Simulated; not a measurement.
## A computed series for BeTe: response to strain

Consider BeTe in the zinc blende structure (space group F-43m, No. 216; a = 5.664 Å). Axes: x, y, z lie along the cube axes.

Strains are applied to the cell and any free atomic positions relax; under biaxial strain the out-of-plane vector relaxes too.

Computed with PBE (PAW; 420 eV plane waves; scalar-relativistic without spin-orbit coupling).

Notes on the quantities. pressure: mean of the normal stresses, compression positive.

```tsv
change	pressure	ratio −ε⊥/ε∥	band gap
base	0.1 kbar	–	2.03 eV
biaxial strain −2.08 %, plane normal [111], relaxed out of plane	20.7 kbar	0.40	(withheld)
biaxial strain −1.25 %, plane normal [111], relaxed out of plane	12.0 kbar	0.40	1.92 eV
biaxial strain −0.83 %, plane normal [111], relaxed out of plane	(withheld)	0.40	1.96 eV
biaxial strain −0.42 %, plane normal [111], relaxed out of plane	4.0 kbar	–	2.00 eV
biaxial strain +0.42 %, plane normal [111], relaxed out of plane	-3.8 kbar	–	2.02 eV
biaxial strain +1.25 %, plane normal [111], relaxed out of plane	-10.8 kbar	0.37	1.99 eV
biaxial strain +1.67 %, plane normal [111], relaxed out of plane	-14.2 kbar	0.37	1.98 eV
biaxial strain +2.08 %, plane normal [111], relaxed out of plane	-17.3 kbar	0.37	1.96 eV
biaxial strain +2.50 %, plane normal [111], relaxed out of plane	(withheld)	0.37	(withheld)
```

**Question.** What belongs in the blanks?

**Answer.** 
- biaxial strain −2.08 %, plane normal [111], relaxed out of plane, band gap: 1.84 eV
- biaxial strain −0.83 %, plane normal [111], relaxed out of plane, pressure: 7.9 kbar
- biaxial strain +2.50 %, plane normal [111], relaxed out of plane, pressure: -20.5 kbar
- biaxial strain +2.50 %, plane normal [111], relaxed out of plane, band gap: 1.95 eV

Spin-orbit coupling, missing from the scalar runs, can matter with Te. Whether these cells are dynamically stable was not tested.
